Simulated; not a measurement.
Ta_Si in beta Si3N4: one set of geometries, relaxed with PBE, evaluated (PAW, plane waves to 420 eV, 500 eV under r2SCAN) with PBE, r2SCAN.

Cell and caveats: 84-site cell; 2×2×2 shifted k-points; start: the Si(1) site; charged states image-corrected and started without a moment (at charge −1 a triplet could lie lower, which would shift ε(0/−1)); no spin–orbit coupling; energies good to tenths of an eV; flagged in the runs: a host whose relaxation on this sampling wasn't shown to rest.

```csv
quantity,PBE,r2SCAN
host gap (eV),4.25,(withheld)
ε(+1/0) above the VBM (eV),2.35,(withheld)
ε(0/−1) above the VBM (eV),3.33,not settled
"neutral formation energy against silicon, bcc Ta (eV)",2.91,(withheld)
largest moment on one atom at charge 0 (μB),0.25,(withheld)
```

Q: Given the lower rungs, what does r2SCAN give?

A: 
- host gap (eV), r2SCAN: 4.90
- ε(+1/0) above the VBM (eV), r2SCAN: 2.56
- neutral formation energy against silicon, bcc Ta (eV), r2SCAN: 2.70
- largest moment on one atom at charge 0 (μB), r2SCAN: 0.27

The program is a quantum-chemistry and plane-wave code.
